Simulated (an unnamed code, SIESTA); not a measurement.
# LaMg6B (Amm2, 8 atoms in the cell) computed with different codes at matched settings

Self-consistent single point.

```
LaMg6B
1.0
    4.77910     0.00000     0.00000
    0.00000     3.23670     5.87425
    0.00000    -3.23670     5.87425
La Mg B
1 6 1
Direct
  0.00000   0.80532   0.80532
  0.00000   0.81490   0.33592
  0.00000   0.33592   0.81490
  0.00000   0.33626   0.33626
  0.50000   0.66465   0.19565
  0.50000   0.19565   0.66465
  0.50000   0.17452   0.17452
  0.50000   0.67279   0.67279
```

Shared settings, as the unnamed code writes them: kpoints.mp_grid.grid = 4 3 3; magnetization.spin_orbit = true; scf.occupations.method = fermi_dirac; scf.occupations.width = 0.0073 Ry. Potentials and cutoffs stand in the table.

| code | model | pressure (GPa) | largest force (eV/Å) | cutoff |
|---|---|---|---|---|
| unnamed code | PBEsol with spin-orbit coupling, PAW files made with PBE | -1.01 | 0.143 | default |
| SIESTA | GGA PBEsol with spin-orbit coupling, numerical atomic orbitals DZP, PseudoDojo PBEsol fully relativistic norm-conserving potentials (rewritten from UPF to PSML) | – | 0.257 | grid 350 Ry |

Size of the force on each atom (eV/Å): Sizes of forces hide their directions.

```
code      La1    Mg2    Mg3    Mg4    Mg5    Mg6    Mg7     B8
------  -----  -----  -----  -----  -----  -----  -----  -----
unnamed  0.143  0.044  0.044  0.003  0.112  0.112  0.132  0.115
SIESTA  0.039  0.209  0.209  0.199  0.257  0.257  0.141  0.126
```

A dash marks a value that a program does not give, or that is left out as unsure.

The spread over the programs that give each value: largest force within 0.114 eV/Å.

SIESTA uses small atom-centred bases, whose incompleteness enters pressures, forces and empty levels differently from a plane-wave cutoff.

The starting cell comes from a database of computed structures (which also holds hypothetical and non-ambient phases and stackings), without a prior relaxation at this level.

Keys are those of the unnamed code.
